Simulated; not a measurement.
Bond-angle distributions (per cent of the angles at each element, bins of 10°) of a relaxed model of amorphous C$_{54}$Ti$_{6}$ at 2.39 g/cm³. Method: PBE, scalar-relativistic without spin-orbit coupling (plane waves to 420 eV, PAW).

It comes from a melt-quench run on a machine-learned potential (CHGNet), relaxed afterwards by DFT. The hot cell started wider than the set density and was brought back towards it in steps. It is the lowest in DFT energy of 2 quenches. It is a model cell: composition and starting density were chosen by hand, and all elements were melted together. No dispersion term was used. Its density started from a set value of 2.30 and ended at 2.39 g/cm³. The quench (nominally 660 K/ps over its main leg) was far faster than any real one, so the model tends to hold more defects than a real film. One small periodic cell is one sample of the glass; other quenches scatter about these values. The volume was free in the relaxation, at fixed shape. Stress components on the final sampling reach 1.5 GPa. On a 2×2×2 Γ-centred mesh force components of up to 0.29 eV/Å stay, since the relaxation ran on one k-point at (1/4, 1/4, 1/4).

Cut-offs for bonds: C-C 1.70 Å, C-Ti 2.84 Å, Ti-Ti 3.54 Å. Angles below 50° count in the percentages but are not listed. At Ti they are a sizeable share, mostly from pairs of bonded C atoms that both touch the same Ti, so the Ti column sums to well under 100.

```json
[
 {"angle (°)": "50-60", "at C": "3", "at Ti": "4"},
 {"angle (°)": "60-70", "at C": "6", "at Ti": "7"},
 {"angle (°)": "70-80", "at C": "8", "at Ti": "6"},
 {"angle (°)": "80-90", "at C": "9", "at Ti": "12"},
 {"angle (°)": "90-100", "at C": "4", "at Ti": "9"},
 {"angle (°)": "100-110", "at C": "6", "at Ti": "10"},
 {"angle (°)": "110-120", "at C": "25", "at Ti": "8"},
 {"angle (°)": "120-130", "at C": "19", "at Ti": "11"},
 {"angle (°)": "130-140", "at C": "10", "at Ti": "7"},
 {"angle (°)": "140-150", "at C": "4", "at Ti": "4"},
 {"angle (°)": "150-160", "at C": "2", "at Ti": "4"},
 {"angle (°)": "160-170", "at C": "1", "at Ti": "2"},
 {"angle (°)": "170-180", "at C": "2", "at Ti": "0"}
]
```

They go with these counts of neighbours within the cut-offs, cation contacts included: C mean 3.5, most often 3; Ti mean 10.2, most often 11.
